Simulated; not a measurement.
By PBEsol, the system below comes out a metal.

Here is the system:

```xyz
1
Lattice="2.6912 0.0000 0.0000 -1.3456 2.3307 0.0000 1.3456 0.7769 2.1974" Properties=species:S:1:pos:R:3 pbc="T T T"
Rh     0.0000     0.0000     0.0000
```

Space group of this cell: Fm-3m, fcc (Cu type). The cell is taken as given; by PBEsol its mean pressure is -5.7 GPa.

Calculation: PBEsol (plane waves, PAW).

The current runs along the normal of the first two printed vectors; no spin-orbit coupling. Scaled by the factor s: all lengths (ions clamped). Meshes 30×30×30 and 42×42 across the current in all rows.

| s | mean pressure (GPa) | ballistic conductance per area (both spins) (× 10¹⁵ S/m²) |
|---|---|---|
| 0.98 | 13.1 | ? |
| 1.00 | -5.7 | 2.17 |
| 1.02 | -19.2 | 2.08 |

Q: Take the slope of the ballistic conductance per area (both spins) against ln s from the two given rows, extrapolate to s = 0.98, and say what the run there gives.

A: Slope = (2.08 − 2.17) / ln 1.02 = -4.54 × 10¹⁵ S/m². The line gives 2.17 + (-4.54) × ln 0.98 = 2.26 × 10¹⁵ S/m². The run gives 2.24 × 10¹⁵ S/m², close to the line: a gap this small is not resolved by the rounded values.
